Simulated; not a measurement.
Consider this model of amorphous In$_{12}$Ga$_{12}$Zn$_{12}$O$_{48}$.

```yaml
crystal:
  lattice:
    - [10.19937, 0.43071, -0.03817]
    - [0.43071, 10.94764, 0.03080]
    - [-0.03817, 0.03080, 9.77143]
  atoms:
    - { symbol: In, position: [0.05625, 0.33256, 0.87670] }
    - { symbol: In, position: [0.42923, 0.89416, 0.74829] }
    - { symbol: In, position: [0.91422, 0.41864, 0.28577] }
    - { symbol: In, position: [0.06646, 0.92569, 0.87766] }
    - { symbol: In, position: [0.62891, 0.64757, 0.81615] }
    - { symbol: In, position: [0.15208, 0.38305, 0.56091] }
    - { symbol: In, position: [0.99465, 0.71720, 0.39178] }
    - { symbol: In, position: [0.76174, 0.85474, 0.61875] }
    - { symbol: In, position: [0.80020, 0.47860, 0.00233] }
    - { symbol: In, position: [0.25677, 0.51271, 0.24884] }
    - { symbol: In, position: [0.34815, 0.18725, 0.33834] }
    - { symbol: In, position: [0.42867, 0.75565, 0.43257] }
    - { symbol: Ga, position: [0.71216, 0.59794, 0.46627] }
    - { symbol: Ga, position: [0.46135, 0.93880, 0.11127] }
    - { symbol: Ga, position: [0.87612, 0.09460, 0.62810] }
    - { symbol: Ga, position: [0.39118, 0.27716, 0.04670] }
    - { symbol: Ga, position: [0.30504, 0.13895, 0.67648] }
    - { symbol: Ga, position: [0.20341, 0.67868, 0.69353] }
    - { symbol: Ga, position: [0.74614, 0.91833, 0.96414] }
    - { symbol: Ga, position: [0.17949, 0.12198, 0.07702] }
    - { symbol: Ga, position: [0.55475, 0.54333, 0.17053] }
    - { symbol: Ga, position: [0.86992, 0.15571, 0.05167] }
    - { symbol: Ga, position: [0.18828, 0.85439, 0.22297] }
    - { symbol: Ga, position: [0.78469, 0.36719, 0.61961] }
    - { symbol: Zn, position: [0.74329, 0.72797, 0.19204] }
    - { symbol: Zn, position: [0.17246, 0.95670, 0.54828] }
    - { symbol: Zn, position: [0.61324, 0.18848, 0.82327] }
    - { symbol: Zn, position: [0.33904, 0.70091, 0.96689] }
    - { symbol: Zn, position: [0.39242, 0.45546, 0.80205] }
    - { symbol: Zn, position: [0.73955, 0.98132, 0.30699] }
    - { symbol: Zn, position: [0.45421, 0.44026, 0.49980] }
    - { symbol: Zn, position: [0.00437, 0.10151, 0.35210] }
    - { symbol: Zn, position: [0.93752, 0.57643, 0.70436] }
    - { symbol: Zn, position: [0.01307, 0.67178, 0.02467] }
    - { symbol: Zn, position: [0.54479, 0.05148, 0.52456] }
    - { symbol: Zn, position: [0.67787, 0.25934, 0.31864] }
    - { symbol: O, position: [0.02510, 0.12775, 0.94653] }
    - { symbol: O, position: [0.90624, 0.95037, 0.73436] }
    - { symbol: O, position: [0.13102, 0.69026, 0.20951] }
    - { symbol: O, position: [0.32794, 0.05954, 0.50354] }
    - { symbol: O, position: [0.48487, 0.32122, 0.89706] }
    - { symbol: O, position: [0.74796, 0.02382, 0.51558] }
    - { symbol: O, position: [0.39549, 0.34698, 0.22036] }
    - { symbol: O, position: [0.64686, 0.90367, 0.13619] }
    - { symbol: O, position: [0.19660, 0.26674, 0.73203] }
    - { symbol: O, position: [0.03448, 0.10725, 0.54470] }
    - { symbol: O, position: [0.72255, 0.46557, 0.80468] }
    - { symbol: O, position: [0.16754, 0.94909, 0.06891] }
    - { symbol: O, position: [0.08889, 0.89152, 0.37758] }
    - { symbol: O, position: [0.67648, 0.40867, 0.19202] }
    - { symbol: O, position: [0.20934, 0.28801, 0.01948] }
    - { symbol: O, position: [0.63377, 0.46087, 0.53750] }
    - { symbol: O, position: [0.59723, 0.65276, 0.32258] }
    - { symbol: O, position: [0.76592, 0.21895, 0.70691] }
    - { symbol: O, position: [0.82865, 0.30081, 0.42955] }
    - { symbol: O, position: [0.91072, 0.83970, 0.00262] }
    - { symbol: O, position: [0.23177, 0.99457, 0.75587] }
    - { symbol: O, position: [0.29437, 0.79621, 0.60034] }
    - { symbol: O, position: [0.38499, 0.10391, 0.09700] }
    - { symbol: O, position: [0.35557, 0.58105, 0.41884] }
    - { symbol: O, position: [0.96327, 0.39536, 0.66625] }
    - { symbol: O, position: [0.38535, 0.57113, 0.09891] }
    - { symbol: O, position: [0.72876, 0.09262, 0.96035] }
    - { symbol: O, position: [0.35072, 0.30627, 0.51534] }
    - { symbol: O, position: [0.98632, 0.52774, 0.89887] }
    - { symbol: O, position: [0.42220, 0.85293, 0.95739] }
    - { symbol: O, position: [0.23762, 0.50888, 0.69599] }
    - { symbol: O, position: [0.88623, 0.55820, 0.43455] }
    - { symbol: O, position: [0.15886, 0.15132, 0.26216] }
    - { symbol: O, position: [0.54603, 0.86131, 0.55918] }
    - { symbol: O, position: [0.16203, 0.73539, 0.87672] }
    - { symbol: O, position: [0.88972, 0.58846, 0.15814] }
    - { symbol: O, position: [0.48594, 0.08971, 0.72375] }
    - { symbol: O, position: [0.65866, 0.84618, 0.81884] }
    - { symbol: O, position: [0.03759, 0.69485, 0.60594] }
    - { symbol: O, position: [0.11394, 0.42314, 0.35152] }
    - { symbol: O, position: [0.56026, 0.13257, 0.34413] }
    - { symbol: O, position: [0.91374, 0.32035, 0.07188] }
    - { symbol: O, position: [0.80391, 0.80791, 0.36788] }
    - { symbol: O, position: [0.64872, 0.63135, 0.03658] }
    - { symbol: O, position: [0.37107, 0.86124, 0.25586] }
    - { symbol: O, position: [0.75405, 0.66688, 0.63958] }
    - { symbol: O, position: [0.85266, 0.10222, 0.23048] }
    - { symbol: O, position: [0.43133, 0.63003, 0.79517] }
```

Methods: PBE, scalar-relativistic without spin-orbit coupling; r2SCAN, scalar-relativistic without spin-orbit coupling. Neutral PBE cell, which sets geometry, pressure and energy: sampling: a 2×2×2 Γ-centred mesh; Fermi-Dirac width 0.02 eV; no spin polarisation.

It comes from a melt-quench run on a machine-learned potential (CHGNet), relaxed afterwards by DFT. O atoms were pushed apart during the dynamics, to hinder bonds among them. The hot cell started wider than the set density and was brought back towards it in steps. It is the lowest in DFT energy of 4 quenches. It is a model cell: composition and starting density were chosen by hand, and all elements were melted together. No dispersion term was used. A short ab initio anneal came between quench and relaxation. The quench was far faster than any real one, so the model tends to hold more defects than a real film. Values belong to this one cell and scatter from quench to quench. Volume and shape were free in the relaxation.

Problem. Give the pressure, the energy against reference phases and the spacing of the highest filled and lowest empty levels.

Solution. 
```yaml
Pressure on a 2×2×2 Γ-centred mesh: 0.11 GPa
Largest force and stress component on that mesh (the relaxation ran on the zone centre alone): 0.05 eV/Å and 0.2 GPa
Energy relative to spinel ZnGa2O4 + bixbyite In2O3 + wurtzite ZnO (lowest mix at this level among the phases computed, not always the ambient ones): 0.179 eV/atom
Level gap on a 2×2×2 Γ-centred mesh (PBE): 0.71 eV
Level gap at the zone centre (PBE): 0.76 eV
Level gap at the zone centre (r2SCAN): 1.20 eV
Distance between the nearest levels spread over more than a fifth of the atoms or a third of the atoms of their main element (six at least) (PBE, zone centre): 0.97 eV
```

Problem. At PBE and the zone centre, how localised are the states just below and above the Fermi level (participation number: the atoms over which a state spreads)?

Solution. The highest filled state is spread over 12.8 atoms' worth, largest on O46, with weights by element (charge in smoothed Voronoi cells) O 0.83, Zn 0.14, Ga 0.01. The lowest empty state is spread over 77.7 atoms' worth, largest on In1, with weights by element (charge in smoothed Voronoi cells) O 0.51, In 0.21, Zn 0.15.

At PBE the levels at the filled edge of the gap are localised (band-tail or defect states).

Bonds are counted up to In-In 3.12 Å, In-Ga 2.90 Å, In-Zn 2.90 Å, In-O 2.72 Å, Ga-Ga 2.68 Å, Ga-Zn 2.68 Å, Ga-O 2.30 Å, Zn-Zn 2.68 Å, Zn-O 2.56 Å, O-O 1.58 Å. Two cations that share two anions don't count as bonded, nor two that share one unless they lie closer than In-In 3.04 Å, In-Ga 2.82 Å, In-Zn 2.82 Å, Ga-Ga 2.61 Å, Ga-Zn 2.61 Å, Zn-Zn 2.61 Å.
